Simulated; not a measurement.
This concerns the surface energy of the Mo(100) slab, the mean of its two faces. Reaction: 9 Mo (bcc) → cell A.

Cell A: a slab of Mo (bcc, Im-3m) cut along (100), 9 atoms, square cell of 3.16 Å (10.0 Å²), symmetry P4/mmm, 12.3 Å thick under 16 Å of vacuum, in-plane vectors held at the crystal's; planes from bottom to top: Mo × 9; all atoms within 0.5 Å of the crystal's sites; unreconstructed, as the 1×1 cell and its symmetry rule out the small lateral shifts by which real Mo(100) reconstructs when cold; spin state with PBE: run without spin, k-point mesh 15×15×1.
```yaml
crystal:
  lattice:
    - [3.16109, 0.00000, 0.00000]
    - [0.00000, 3.16109, 0.00000]
    - [0.00000, 0.00000, 28.64434]
  atoms:
    - { symbol: Mo, position: [0.00000, 0.00000, 0.28492] }
    - { symbol: Mo, position: [0.50000, 0.50000, 0.33321] }
    - { symbol: Mo, position: [0.00000, 0.00000, 0.39005] }
    - { symbol: Mo, position: [0.50000, 0.50000, 0.44487] }
    - { symbol: Mo, position: [0.00000, 0.00000, 0.50000] }
    - { symbol: Mo, position: [0.50000, 0.50000, 0.55513] }
    - { symbol: Mo, position: [0.00000, 0.00000, 0.60995] }
    - { symbol: Mo, position: [0.50000, 0.50000, 0.66679] }
    - { symbol: Mo, position: [0.00000, 0.00000, 0.71508] }
```

Reference: Mo (bcc, Im-3m), 1 atom in the cell, a perfect crystal on lattice vectors that match the other cells'; spin state with PBE: run without spin, k-point mesh 15×15×29 on the run's own vectors.

Plane-wave PAW calculations with the program, its default PAW set, cutoff 420 eV. The structures are at rest with PBE, within the held lattices. Neutral cells; Fermi-Dirac smearing of at most 0.10 eV in the solids, energies taken to zero width. A dispersion term (D3(BJ), or D4 for r2SCAN) was computed beside these levels and is taken off wherever the name lacks it. Nuclei at rest; no vibrational terms. No structure search was made; lower ones may exist. No correction for cell size.

Question: Give the value at the level PBE.

Answer: 3.25 J/m², for 9 Mo (bcc) → cell A.
